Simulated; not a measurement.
Bader charge (e) of the atoms of the slab's upper half, from the top down, for a constructed model of the (111) surface of fcc Ir, a pseudomorphic layer of Os in the host's stacking (bottom of the slab: a bare face, its two planes held).

Method: PBE (plane waves to 420 eV, PAW).

Model: 7-atom slab, 13.7 Å thick at the start with caps and adatoms (thin: gaps and levels are the slab's own), 16x16x1 mesh, Fermi-Dirac 0.1 eV, dipole correction, 2 atoms held, the rest relaxed; start symmetry kept, larger cells not searched; no spin, no spin-orbit, no U. In PBE it is, or lies within 0.01 eV a 1x1 cell of, the lowest of the 2 structures of its composition computed so far; subsurface sites and larger cells were not tried.

The atoms and their depths (Å) are Os7 0.00, Ir6 2.13, Ir5 4.41, Ir4 6.64. Give the Bader charge (e) of each.

Os7 0.04, Ir6 -0.01, Ir5 -0.03, Ir4 0.00.
